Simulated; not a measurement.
Step 3 of the relaxation of Ni interstitial in monoclinic HfO2, charge +1: positions (Å) and forces (eV/Å). Method: PBE, PAW (plane waves to 420 eV). 2×2×2 shifted k-points, spin-polarised from a moment of 1 μB. The relaxation began from host sites, with small random moves. Other starts of this defect can end lower.

```
97
Lattice="10.3230 0.0000 0.0034 0.0000 10.4240 0.0000 -1.8001 0.0000 10.5525" Properties=species:S:1:pos:R:3:forces:R:3 pbc="T T T"
Hf     1.2880     0.1558     1.0649   -0.0094   -0.1596    0.3522
Hf     0.7878     2.3917     3.7614   -0.0548   -0.0560    0.0416
Hf     3.5138     2.8277     1.5509   -0.2154   -0.1789    0.0292
Hf     3.0301     5.0023     4.1759    0.1095    0.0230    0.0480
O     -0.4309     0.9256     4.5042    0.0274   -0.0027   -0.1288
O     -0.0996     1.6075     1.9015    0.0910   -0.1842   -0.0847
O      1.4411     3.8740     5.1520    0.0007    0.0110   -0.0264
O      1.9043     3.9768     2.5191   -0.0643    0.0690    0.0037
O      2.3377     1.2785     2.7439    0.0068   -0.1194    0.0294
O      2.8634     1.3410     0.0940   -0.0197   -0.0329   -0.1226
O      4.2228     3.4845     3.4527   -0.0991    0.0588    0.0257
O      4.6697     4.3304     0.7999    0.0073    0.0504   -0.0522
Hf     0.3520     0.2018     6.3505    0.0168   -0.0176    0.0724
Hf    -0.0827     2.3848     8.8752    0.3700   -0.1030   -0.0350
Hf     2.6017     2.8293     6.7948    0.0856    0.0191   -0.0021
Hf     2.1347     4.9849     9.4548    0.2227    0.1744   -0.1329
O     -1.3046     0.9105     9.7509    0.1292    0.4109    0.2767
O     -0.8868     1.6867     7.0941    0.0095   -0.0158   -0.0392
O      0.5104     3.8821    10.4231   -0.5294   -0.3932    0.0880
O      1.0053     3.9357     7.7744    0.0066   -0.0161    0.0164
O      1.4969     1.2409     7.9836   -0.0283    0.0272   -0.0067
O      1.9341     1.3463     5.3745   -0.0340    0.0090    0.0137
O      3.3344     3.4962     8.7132   -0.0921   -0.0326   -0.0235
O      3.7838     4.3297     6.0688   -0.0223   -0.0026    0.0248
Hf     1.2642     5.5276     1.1153    0.0911    0.0319    0.1650
Hf     0.7805     7.6138     3.7477    0.0413   -0.0478   -0.0011
Hf     3.5048     8.0426     1.5531    0.0234    0.0536   -0.0433
Hf     3.0263    10.2041     4.1752    0.0881   -0.0131   -0.0344
O     -0.4243     6.1301     4.4847    0.0397   -0.0009    0.0137
O      0.0310     6.9416     1.8587   -0.0262    0.0409    0.0024
O      1.4343     9.0935     5.1536    0.0332    0.0181    0.0042
O      1.9143     9.1610     2.5229   -0.0247   -0.0233    0.0100
O      2.3819     6.5077     2.7610    0.0000   -0.0655    0.0140
O      2.8432     6.5738     0.1152   -0.0081   -0.0314    0.0123
O      4.2440     8.7070     3.4474   -0.0369    0.0577    0.0154
O      4.6734     9.5384     0.7970    0.0270    0.0163   -0.0097
Hf     0.3388     5.4366     6.3677   -0.0025    0.0618   -0.0007
Hf    -0.1083     7.6010     8.9925    0.0012   -0.0190    0.0874
Hf     2.5853     8.0318     6.8208    0.0277    0.0256   -0.0080
Hf     2.1334    10.2033     9.4401    0.0345   -0.0412    0.0084
O     -1.3214     6.1359     9.7836   -0.0537   -0.0350   -0.0704
O     -0.8735     6.9047     7.1291   -0.0177    0.0431   -0.0185
O      0.5350     9.0940    10.4355    0.0166   -0.0540   -0.0534
O      0.9925     9.1426     7.7959   -0.0198    0.0477   -0.0458
O      1.4777     6.4630     8.0328   -0.0265   -0.0171    0.0197
O      1.9237     6.5583     5.3956    0.0123   -0.0180   -0.0183
O      3.3253     8.6902     8.7280    0.0264   -0.0061   -0.0304
O      3.7685     9.5375     6.0846   -0.0101    0.0091   -0.0212
Hf     6.3903     0.2091     1.0924   -0.0740    0.0225    0.0604
Hf     5.9292     2.3774     3.7805   -0.0219    0.0634   -0.1468
Hf     8.4997     2.8211     1.5918    0.0803   -0.0291    0.0113
Hf     8.1962     4.9980     4.1873   -0.1147    0.0328   -0.0005
O      4.7444     0.8797     4.4747   -0.0675   -0.0372    0.0510
O      5.1979     1.7112     1.8421    0.0970   -0.0329    0.0100
O      6.6028     3.8683     5.1720    0.0171    0.0241    0.0264
O      7.0000     3.9680     2.5380    0.0021    0.0166    0.0119
O      7.5082     1.2895     2.7790    0.0294   -0.0696    0.0193
O      7.9678     1.3377     0.1323   -0.0498   -0.0202   -0.0003
O      9.3786     3.5130     3.4288    0.0777   -0.0628   -0.0339
O      9.8605     4.3389     0.8529   -0.3169    0.0353    0.0432
Hf     5.4972     0.2134     6.3859    0.0053   -0.0301   -0.0375
Hf     5.0502     2.3814     9.0133    0.0206    0.0191    0.0390
Hf     7.7225     2.8385     6.8142   -0.0719    0.0063   -0.1155
Hf     7.2862     5.0120     9.4472   -0.0165   -0.0183   -0.0301
O      3.8531     0.8758     9.7278    0.0330    0.0368    0.0444
O      4.3184     1.7288     7.0992   -0.0390    0.0203    0.0382
O      5.7227     3.8715    10.4525   -0.0312    0.0291   -0.0507
O      6.1464     3.9560     7.8068    0.0533   -0.0218    0.0200
O      6.6394     1.2730     8.0477    0.0349   -0.0077    0.0108
O      7.0734     1.3357     5.4125    0.0304    0.0158    0.0018
O      8.5161     3.5408     8.6774    0.0144    0.0225    0.0638
O      8.9517     4.3128     6.0630   -0.0069   -0.0762    0.0564
Hf     6.4000     5.4549     1.0978   -0.0270   -0.0698   -0.0034
Hf     5.9628     7.5977     3.7508   -0.0159   -0.0160   -0.0323
Hf     8.6348     8.0519     1.5467   -0.0134    0.0393   -0.0764
Hf     8.1923    10.2103     4.1851   -0.0939   -0.0251    0.0482
O      4.7597     6.0975     4.4597   -0.0169   -0.0086    0.0652
O      5.2171     6.9364     1.8300   -0.0567    0.0698    0.0525
O      6.6065     9.0871     5.1658    0.0198    0.0046   -0.0335
O      7.0616     9.1717     2.5233   -0.0271    0.0286    0.0151
O      7.5502     6.4864     2.7583    0.0008    0.0247    0.0213
O      7.9925     6.5502     0.1195    0.0266    0.0190    0.0426
O      9.4110     8.7541     3.4194   -0.0106   -0.0278    0.0415
O      9.8703     9.4991     0.7647    0.0295    0.0778    0.0321
Hf     5.5030     5.4373     6.3798   -0.0161    0.0503   -0.1099
Hf     5.0549     7.5997     9.0134   -0.0727   -0.0257    0.0229
Hf     7.7437     8.0479     6.8181   -0.0347   -0.0624   -0.0397
Hf     7.2904    10.2056     9.4566   -0.1919   -0.1744    0.0142
O      3.8597     6.0819     9.7387   -0.0288    0.0633   -0.0110
O      4.3077     6.9319     7.1084    0.0147    0.0050    0.0307
O      5.6999     9.0858    10.4453    0.0634   -0.0234   -0.0924
O      6.1493     9.1576     7.8065    0.0241    0.0137   -0.0159
O      6.6447     6.4783     8.0410    0.0060   -0.0011    0.0250
O      7.0861     6.5559     5.4042    0.0060   -0.0163    0.0055
O      8.5042     8.7362     8.6918    0.0393    0.0528    0.0613
O      8.9582     9.5091     6.0591    0.0322    0.0334   -0.0256
Ni     0.6989     2.7758     0.6631    0.5054    0.4563   -0.4966
```

The cell's energy here lies 0.64 eV above the relaxed end, reached after 11 steps.
